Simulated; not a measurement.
Surface: Si(100) surface of dimers buckled in the p(2x2) pattern, one row of 4 dimers, 5 layers, bottom layer H-capped and fixed; cell 7.7 x 15.3 Å; about 6 Å thick over the host's atoms, 24 atoms held; the lower dihydride is canted and the layers over it are shifted sideways by a few tenths of an Å, alike in all states. The numbers are results of PBE-D3(BJ) (plane waves to 420 eV, PAW), not measurements. Sampling: 2x1x1 k points. The slab states were run without spin polarisation. A thicker slab, a larger cell or a denser mesh can move such energies by a tenth of an eV or more. Electronic energies at 0 K: ends relaxed, saddle points by climbing-image NEB or a search from the band's top, no zero-point energy. The saddle order is not shown. The ends were relaxed from one prepared geometry each.

Elementary step: the adsorbed fragment of H2O loses a further H to the second nearest free site. It starts from the product of an earlier step (H2O dissociates at its O-H bond, O on Si and H on Si (intradimer)). Bonds to break: O(a0)-H(a2). Bonds to form or keep: Si(3)-H(a2).

Relaxed start, atoms near the reaction:

```
atom    x (Å)   y (Å)  z (Å)
------  -----  ------  -----
Si(1)   1.994   4.458  7.173
Si(2)   3.799   0.646  7.180
Si(3)   4.223   4.505  7.878
Si(4)   1.064   2.441  6.427
Si(5)   1.048   6.444  6.379
Si(6)   4.694   2.675  6.433
Si(7)   4.680   6.335  6.403
Si(8)   2.876   2.451  4.896
Si(9)   2.902   6.302  4.889
Si(10)  6.708   2.544  5.163
Si(11)  6.693   6.364  5.140
Si(28)  1.742   8.315  7.627
Si(30)  4.162   8.308  7.596
Si(31)  4.224  12.133  7.880
Si(34)  4.683  10.290  6.431
O(a0)   4.826   8.326  9.135
H(a1)   1.168   8.292  9.013
H(a2)   4.797   7.476  9.603
```

### Question
Is there a barrier, and what are it and the reaction energy?

### Answer
Barrier 1.61 eV forward and 0.56 eV back, reaction energy +1.04 eV.

### Question
How long are the bonds that change, at the top of the path?

### Answer
```tsv
pair	start (Å)	top (Å)	end (Å)
Si(3)-H(a2)	3.48	1.62	1.50
O(a0)-H(a2)	0.97	1.69	3.80
```
